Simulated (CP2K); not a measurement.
CP2K run on AlTlF₄ (P4/mmm, 6 atoms in the cell): self-consistent single point.

Level of theory: LDA (Pade form), GPW, DZVP-MOLOPT-SR-GTH basis, GTH-PADE potentials (GTH_POTENTIALS) in CP2K.

```
AlTlF4
1.0
    3.63601     0.00000     0.00000
    0.00000     3.63601     0.00000
    0.00000     0.00000     6.30565
Al Tl F
1 1 4
Direct
  0.00000   0.00000   0.00000
  0.50000   0.50000   0.50000
  0.00000   0.00000   0.71859
  0.00000   0.00000   0.28141
  0.50000   0.00000   0.00000
  0.00000   0.50000   0.00000
```

Reference input (self-consistent single point, DFT LDA (Pade form), GPW, DZVP-MOLOPT-SR-GTH basis, GTH-PADE potentials (GTH_POTENTIALS)): CUTOFF = 550 Ry; REL_CUTOFF = 50 Ry; KPOINTS/SCHEME = MONKHORST-PACK 9 9 5; XC_FUNCTIONAL = PADE; Al/BASIS_SET = DZVP-MOLOPT-SR-GTH-q3; Al/POTENTIAL = GTH-PADE-q3; Tl/BASIS_SET = DZVP-MOLOPT-SR-GTH-q13; Tl/POTENTIAL = GTH-PADE-q13; F/BASIS_SET = DZVP-MOLOPT-SR-GTH-q7; F/POTENTIAL = GTH-PADE-q7; METHOD = GPW; EPS_DEFAULT = 1e-10. This run's input differs from it in these lines:

```diff
@@ -36,3 +36,4 @@
     &KPOINTS
-      SCHEME MONKHORST-PACK 9 9 5
+      SCHEME MONKHORST-PACK 4 4 3
+      GAMMA_CENTERED T
     &END KPOINTS
```

The program printed (abridged):

```
 SCF WAVEFUNCTION OPTIMIZATION

  Step     Update method      Time    Convergence         Total energy    Change
     1 NoMix/Diag. 0.30E+00      -     2.01887038      -149.1861328273 -1.49E+02
     2 Broy./Diag. 0.30E+00      -     0.03716636      -144.8171783920  4.37E+00
     3 Broy./Diag. 0.30E+00      -     0.05985803      -147.7544262102 -2.94E+00
     4 Broy./Diag. 0.30E+00      -     0.04318521      -149.3542615263 -1.60E+00
     5 Broy./Diag. 0.30E+00      -     0.03769324      -149.0425147509  3.12E-01
     6 Broy./Diag. 0.30E+00      -     0.01979552      -149.2463241314 -2.04E-01
   [... 9 lines left out ...]
    16 Broy./Diag. 0.30E+00      -     0.00001403      -149.2584988397  1.75E-04
    17 Broy./Diag. 0.30E+00      -     0.00000847      -149.2584499303  4.89E-05
    18 Broy./Diag. 0.30E+00      -     0.00000424      -149.2584072874  4.26E-05
    19 Broy./Diag. 0.30E+00      -     0.00000097      -149.2584152561 -7.97E-06
  *** SCF run converged in    19 steps ***

  Overlap energy of the core charge distribution:               0.00000000041514
  Self energy of the core charge distribution:               -345.33951676957099
  Core Hamiltonian energy:                                     98.63831919354583
  Hartree energy:                                             123.23566678345793
  Exchange-correlation energy:                                -25.79288446398986

  Total energy:                                              -149.25841525614197

 ENERGY| Total FORCE_EVAL ( QS ) energy [hartree]           -149.258380853195206

 FORCES| Atomic forces [hartree/bohr]
 FORCES|   Atom     x               y               z               |f|
 FORCES|      1  2.50446157E-11  2.50594554E-11  1.21106751E-11   3.74416550E-11
   [... lines left out ...]

 STRESS| Analytical stress tensor [bar]
 STRESS|                        x                   y                   z
 STRESS|      x       -2.73257709093E+04  -1.72902880509E-04   3.52102903370E-05
 STRESS|      y       -1.72902880509E-04  -2.73258031986E+04   3.52050327900E-05
 STRESS|      z        3.52102903370E-05   3.52050327900E-05  -3.09538329987E+04
 STRESS| 1/3 Trace                                            -2.85351357022E+04
```

The run converged in 19 iterations. Against the reference run the free energy hardly moves (within 1 meV/atom), the pressure hardly changes (-2.87 to -2.85 GPa), the largest force hardly changes (0.131 to 0.132 eV/Å) and the gap on the mesh goes from 4.245 to 4.068 eV.

The starting cell comes from a database of computed structures (which also holds hypothetical and non-ambient phases and stackings), without a prior relaxation at this level. Spin-orbit coupling is off. Values carry the incompleteness of an atom-centred basis.
